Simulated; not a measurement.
## By hand: formation energy of GaAs (wurtzite, P6₃mc) from the elements

We look at the formation energy of GaAs (wurtzite, P6₃mc) from the elements. Reaction: Ga (Cmce) + As (R-3m) → GaAs (wurtzite). A negative value means that the right-hand side lies lower. The value is per atom of the solid.

GaAs (wurtzite, P6₃mc), 4 atoms in the cell, strained: lattice held at the given values; this is a cell whose start was taken from, or built on, an entry of a structure database, and that this text hasn't matched to a measured one. Conventional cell: a = 3.994 Å, b = 3.994 Å, c = 6.586 Å, α = 90.00°, β = 90.00°, γ = 120.00°.

Method: PAW, neutral cells at 0 K with nuclei at rest, on structures from PBE+D3(BJ). The program runs with its PAW set soft_1. Other levels take these structures. The lattices are those relaxed with PBE+D3(BJ) or held as stated, so at other levels the solids can be strained, which adds to the spread. Space groups of crystals are read within 0.01 Å.

Total energies of the cells in eV, at zero smearing width. They compare only within one column; the weights balance every element.

| cell | atoms | weight | PBE+D3(BJ) | LDA |
|---|---|---|---|---|
| GaAs (wurtzite) | 4 | +2 | -17280.95204 | -16962.54273 |
| Ga (Cmce) | 4 | −1 | -15133.27205 | -14827.89795 |
| As (R-3m) | 2 | −2 | -9713.12219 | -9547.34846 |

PBE+D3(BJ): 2 × (-17280.95204) − (-15133.27205) − 2 × (-9713.12219) = -2.388 eV; dividing by 8 atoms gives -0.30 eV/atom.

LDA: 2 × (-16962.54273) − (-14827.89795) − 2 × (-9547.34846) = -2.491 eV; dividing by 8 atoms gives -0.31 eV/atom.

What follows from the PBE+D3(BJ) value: A formula unit of GaAs has 2 atoms, so it forms with -0.2985 × 2 = -0.597 eV, or -57.6 kJ/mol at 96.485 kJ/mol per eV.
